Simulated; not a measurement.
Consider PbF$_{2}$ in the fluorite structure (space group Fm-3m, No. 225; a = 6.0007 Å). Axes: x, y, z lie along the cube axes.

Calculations: PBE, no spin-orbit coupling.

Before the change:

```
Quantity              Result
-------------------  -------
Smallest direct gap  4.56 eV
```

Perturbation: tensor shear ε_xy = +1.71 % (engineering shear γ = 0.0342); the atoms relax in the strained cell.

**Question.** What happens to the stress, energy relative to the base, largest internal atomic displacement and smallest direct gap?

**Answer.** The stress (xx, yy, zz, yz, xz, xy; compression positive) comes out as (0.03, 0.03, 0.04, 0.00, 0.00, -0.69) GPa; the energy increases by 1.3 meV/atom; the largest internal atomic displacement comes out as 0.018 Å; the smallest direct gap is still 4.56 eV.

Spin-orbit coupling, missing from the scalar runs, can matter with Pb. Whether these cells are dynamically stable was not tested.
